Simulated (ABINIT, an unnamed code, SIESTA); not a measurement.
## TlCl (Pm-3m, 2 atoms in the cell) computed with different codes at matched settings

Self-consistent single point.

```
CELL_PARAMETERS angstrom
      3.84000     0.00000     0.00000
      0.00000     3.84000     0.00000
      0.00000     0.00000     3.84000
ATOMIC_POSITIONS crystal
  Tl 0.00000 0.00000 0.00000
  Cl 0.50000 0.50000 0.50000
```

Shared settings, as the unnamed code writes them: kpoints.mp_grid.grid = 7 7 7; magnetization.spin_orbit = true; scf.occupations.method = fermi_dirac; scf.occupations.width = 0.0015 Ry. Potentials and cutoffs stand in the table.

| code | model | pressure (GPa) | gap on the mesh (eV) | cutoff |
|---|---|---|---|---|
| SIESTA | GGA PBE with spin-orbit coupling, numerical atomic orbitals DZP, PseudoDojo PBE fully relativistic norm-conserving potentials (rewritten from UPF to PSML) | – | 2.229 | grid 300 Ry |
| unnamed code | PBE with spin-orbit coupling, default PAW files | 0.95 | 2.174 | 30.9 Ry |
| ABINIT | PBE, spin-orbit coupling, norm-conserving pseudopotentials (PseudoDojo nc-fr-04 PBE standard) | 0.97 | 2.181 | 31 Ha |

A dash marks a value that a program does not give, or that is left out as unsure.

Gaps are read on the mesh.

The spread over the programs that give each value: pressure within 0.02 GPa; gap on the mesh within 0.055 eV.

SIESTA uses small atom-centred bases, whose incompleteness enters pressures, forces and empty levels differently from a plane-wave cutoff. The unnamed code's pressure is given at a fixed set of plane waves, as the other plane-wave codes print theirs.

The starting cell has typed, rounded lattice constants, without a prior relaxation at this level.

Left out of this page: Elk and FLEUR (with a known weakness of the program).

Keys are those of the unnamed code.
